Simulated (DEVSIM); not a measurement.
Structure: Ni/ZrO2/p-GaAs capacitor, at 300 K.

Layer 1 from the left is ZrO2, thickness (nm) 11.0. Layer 2 from the left is GaAs, thickness (nm) 10000, Na (cm⁻³) 3.9e15.

Metal gate on the left, work function 5.1 eV. Fixed charge at the semiconductor interface 0 cm⁻² (in units of +e); no interface traps.

Constants are typed, rounded textbook-type inputs, not results; the design itself was drawn at random and stands for no fabricated device. Values at 300 K.

ZrO2: gap (eV) 5.7, affinity (eV) 2.6, permittivity 25. GaAs: gap (eV) 1.424, affinity (eV) 4.07, permittivity 12.9, Nc (cm⁻³) 4.7e17, Nv (cm⁻³) 9e18.

DEVSIM, 1D Poisson equation in equilibrium, Boltzmann statistics, complete ionisation; no quantum confinement or tunnelling. Metal contacts follow the ideal Schottky-Mott rule: no Fermi-level pinning, no interface dipoles.

**Question.** What does the simulation give for the flat-band voltage, the threshold voltage (band bending 2φF)?

**Answer.** flat-band voltage -0.19 V; threshold voltage (band bending 2φF) 0.93 V.
